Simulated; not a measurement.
For cubic perovskite BaZrO₃, PBEsol (PAW) gives:

| Item | Value |
|---|---|
| lattice constant a | 4.181 Å |
| bulk modulus | 163 GPa |
| band gap at the measured cell | 3.16 eV |

**Question.** What does r²SCAN+SOC (plane waves, PAW) give for the same quantities?

**Answer.** 
- lattice constant a: 4.205 Å (grows by 0.6 %)
- bulk modulus: 163 GPa (is nearly the same)
- band gap at the measured cell: 3.73 eV (rises by 0.57 eV)

For comparison: lattice constant a 4.191 Å (measured, temperature not stated, no zero-point or thermal correction; as tabulated in Evaestov et al. (2010), arXiv:1010.1170); bulk modulus 189 GPa (measured, temperature not stated, not corrected to a static lattice; as tabulated in Sepliarsky et al. (2023), arXiv:2212.03924); band gap 5.3 eV (measured, temperature not stated, no zero-point or thermal correction, first of three measured values (5.3, 4.86, 4.8), our sources range from 4.86 to 5.30; as tabulated in Lindman et al. (2015), arXiv:1503.06612).

Changes are worked out from the printed values.

Unless a cell is named, each level is at its own relaxed cell (PBEsol 14.61, r²SCAN+SOC 14.87 Å³/atom).

Levels without +SOC have no spin–orbit coupling; where heavier elements are present it shifts gaps, mostly down, and can invert bands. Density-functional gaps are differences of (generalised) Kohn–Sham levels.

The program's density-functional and Hartree–Fock values are scalar-relativistic unless marked +SOC, with PAW data made under PBE.
